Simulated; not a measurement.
```xyz
31
Lattice="25.0000 0.0000 0.0000 0.0000 25.5000 0.0000 0.0000 0.0000 2.8205" Properties=species:S:1:pos:R:3 pbc="T T T"
Ta     5.9019    10.3692     0.8137
Ta     5.9019    15.1308     0.8137
Ta     7.1391     8.2262     2.0068
Ta     7.0240    12.7500     1.9350
Ta     7.1391    17.2738     2.0068
Ta     8.4762    10.4268     2.8205
Ta     8.4762    15.0732     2.8205
Ta     9.7620     8.0077     0.8854
Ta     9.7980    12.7500     0.9138
Ta     9.7620    17.4923     0.8854
Ta    11.2627     5.8455     2.0068
Ta    11.1490    10.4100     1.9067
Ta    11.1490    15.0900     1.9067
Ta    11.2627    19.6545     2.0068
Ta    12.5000     8.1037     2.8205
Ta    12.5000    12.7500     0.0000
Ta    12.5000    17.3963     0.0000
Ta    13.7373     5.8455     0.8138
Ta    13.8510    10.4100     0.9139
Ta    13.8510    15.0900     0.9139
Ta    13.7373    19.6545     0.8138
Ta    15.2380     8.0077     1.9351
Ta    15.2020    12.7500     1.9067
Ta    15.2380    17.4923     1.9351
Ta    16.5238    10.4268     0.0000
Ta    16.5238    15.0732     0.0000
Ta    17.8609     8.2262     0.8138
Ta    17.9760    12.7500     0.8855
Ta    17.8609    17.2738     0.8138
Ta    19.0981    10.3692     2.0068
Ta    19.0981    15.1308     2.0068
```

The numbers are results of PBE (plane waves to 420 eV, PAW), not measurements. Mesh 1×1×22. No spin polarisation, so a magnetic state wasn't tested. One-dimensional cell, images about 11 Å apart. A model structure. Only distortions within the start's symmetry and period were free. Values not marked SOC lack spin–orbit coupling. Buckling under compression is shut out by symmetry and the short period.

Problem. Say what this body is, and give its properties.

Solution. Bare Ta wire along [111], 31 atoms a period. An idealised model, cut from the bulk lattice.
* **largest distance between nuclei across the axis**: 14.03 Å
* **energy over the bulk Ta**: +782 meV/atom
* **PBE gap**: none (under 0.01 eV)
* **work function (PBE)**: 3.91 eV
* **axial stiffness dF/dε**: 332 nN
